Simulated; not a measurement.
**Co on the 1x1 (10-10) surface of wurtzite ZnO (cut with top plane O + Zn), one in a 2x1 cell, started at the site 'hollow O'**

Host crystal: wurtzite ZnO, with a band gap (PBE, scalar-relativistic without spin-orbit coupling).

Method: PBE (plane waves to 420 eV, PAW).

Model: 33-atom slab, 9.4 Å thick at the start under the adsorbate (thin: gaps and levels are the slab's own), 3x4x1 mesh, Fermi-Dirac 0.01 eV, dipole correction, 16 atoms held, the rest relaxed; no symmetry held; spin-polarised, ending with about 2.5 μB a cell, a value that depends on the mesh; orders that need a larger cell were not tried, no spin-orbit, no U, no dispersion correction. The slab shows no gap over 0.04 eV on its mesh. At the end it is bonded to 2 O + 3 Zn. In PBE this state lies 0.08 eV over the lowest of the starts that converged ('bridge Zn-Zn (span 3.3 Å) #2').

```
Property                                                                                                                                         Result
--------------------------------------------------------------------------------------  ---------------------------------------------------------------
adsorption energy against an atom of hcp Co, ferromagnetic                                                                                      2.94 eV
work function of the top face                                                                                                                   3.85 eV
change of the step from the bottom to the top vacuum level, against the clean slab                                                             -0.74 eV
energy released by relaxation                                                                                                                   0.66 eV
height of the binding atom over the mean of the host atoms within 0.3 Å of the top one                                                          1.226 Å
nearest host atoms of the binding atom                                                                           O at 1.96 Å, O at 1.99 Å, Zn at 2.54 Å
largest move of a host atom                                                                                                                      0.34 Å
note                                                                                    in the relaxation the adsorbate left its starting site by 0.8 Å
cost                                                                                                                            roughly 60 core-minutes
```

A negative adsorption energy means that the adsorbate is more stable on the surface than in its reference.
